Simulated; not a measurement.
Starting structure for a constructed model of the (111) surface of fcc Pd, a layer of Co in place of the second plane (bottom of the slab: a bare face, its two planes held).

```
CELL_PARAMETERS angstrom
      2.78861     0.00000     0.00000
     -1.39431     2.41501     0.00000
      0.00000     0.00000    27.50000
ATOMIC_POSITIONS crystal
  Pd 0.33333 0.66667 0.29585
  Pd 0.66667 0.33333 0.37864
  Pd 0.00000 0.00000 0.46144
  Pd 0.33333 0.66667 0.54423
  Co 0.66667 0.33333 0.62419
  Pd 0.00000 0.00000 0.70415
```

Method: PBE (plane waves to 420 eV, PAW).

Set-up: 6 atoms, 11.2 Å thick at the start; mesh 15x15x1; 0.1 eV smearing; dipole correction on; 2 atoms held, the rest relaxed; symmetry of the start imposed; spin-polarised, no spin-orbit, no U. Held atoms (counted from 1): 1, 2.

Question: Which atoms move most when this structure relaxes, how far, and what energy is gained?

Answer: the energy falls by 0.13 eV. The run ends with a moment of 3.0 μB a cell. In PBE it is, or lies within 0.01 eV a 1x1 cell of, the lowest of the 2 structures of its composition computed so far; larger cells were not tried. Moves over a fifth of the largest (Å, atoms counted from 1):

| atom | Δx | Δy | Δz |
|---|---|---|---|
| Pd6 | 0.00 | 0.00 | -0.26 |
| Co5 | 0.00 | 0.00 | -0.11 |

Path of the relaxation:

| step | E − E_final (eV) | largest force component (eV/Å) |
|---|---|---|
| 1 | 0.126 | 0.829 |
| 2 | 0.005 | 0.084 |
| 3 | 0.000 | 0.042 |
| 4 | 0.000 | 0.003 |
